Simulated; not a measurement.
Cost and result by functional for the adsorption energy of OH on monolayer 1H WS2, one in a 3x3 cell, started at the site 'bridge S-S (span 3.2 Å)', in the program (plane waves, PAW). Single points on the PBE structure, on one kind of machine; costs are rough ratios of the slab run's core time (references not counted) to the cheapest single point. r2SCAN's cost holds its higher cutoff (500 against 420 eV). Differences are taken against r2SCAN for comparison alone: no measured value is at hand, so the table doesn't rank accuracy. The points keep PBE's geometry, so the relaxation of a polaron and the settling of charge on one site are left out.

Set-up: 29 atoms; mesh 2x2x1; 0.01 eV smearing; dipole correction on; 1 atoms held, the rest relaxed; no symmetry held; spin-polarised, ending with about 1.0 μB a cell; orders that need a larger cell were not tried, no spin-orbit, no U, no dispersion correction. At the end it is bonded to S. In PBE it is, or lies within 0.03 eV of, the lowest of the starts that converged. These notes are the PBE run's. r2SCAN: The program's check for a lower electronic state was not made. Adsorption energies are against H2O(g) − ½ H2(g). A negative adsorption energy means that the adsorbate is more stable on the surface than in its reference.

```tsv
functional	relative cost	adsorption energy (eV)	less r2SCAN (eV)
RPBE	1	2.67	0.05
r2SCAN	2	2.62	0.00
PBE (the relaxed run's value)	–	2.59	-0.04
```

The values span 0.08 eV, while the single points' costs differ by a factor of roughly 2. Differences are of unrounded values.

The program is a quantum-chemistry and plane-wave code.
